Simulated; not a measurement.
**Computed paths: interstitial O in Li2ZrO3 (C2/c), charge state -2**

Defect: interstitial O in Li2ZrO3 (C2/c), charge state -2. Level of theory: PBE, PAW (plane waves to 420 eV).

96-site cell at the relaxed PBE lattice, the Γ point alone, smearing 0.01 eV, spin-restricted, no finite-size correction. No zero-point or tunnelling terms. The charge state is imposed; whether it is stable for some Fermi level was not computed. Sites that were not tried may lie lower.

Barriers: single points on a 2×2×2 k-point mesh shifted by half a step at the bands' geometries.

```csv
Route,Start site over the lowest site run (eV),Hop (Å),Forward barrier (eV),Backward barrier (eV),Neighbours at the start,Neighbours at the saddle,Saddle order,"Forward, on the band's own sampling (eV)"
"a concerted move, in which O travels most",0.12,1.78,0.71,0.82,"Li at 1.90, Li at 1.92; O at 2.37, O at 2.46; Zr at 2.13, Zr at 2.17, Zr at 2.43 Å","Li at 1.82, Li at 1.96, Li at 2.03; O at 2.34; Zr at 1.93 Å",not checked,0.71
"a concerted move, in which O travels most",0.12,1.57,0.73,0.84,"Li at 1.90, Li at 1.92; O at 2.37, O at 2.46; Zr at 2.13, Zr at 2.17, Zr at 2.43 Å","Li at 1.73; Zr at 2.05, Zr at 2.11 Å",not checked,0.73
```

Paths come from nudged elastic bands with a climbing image.
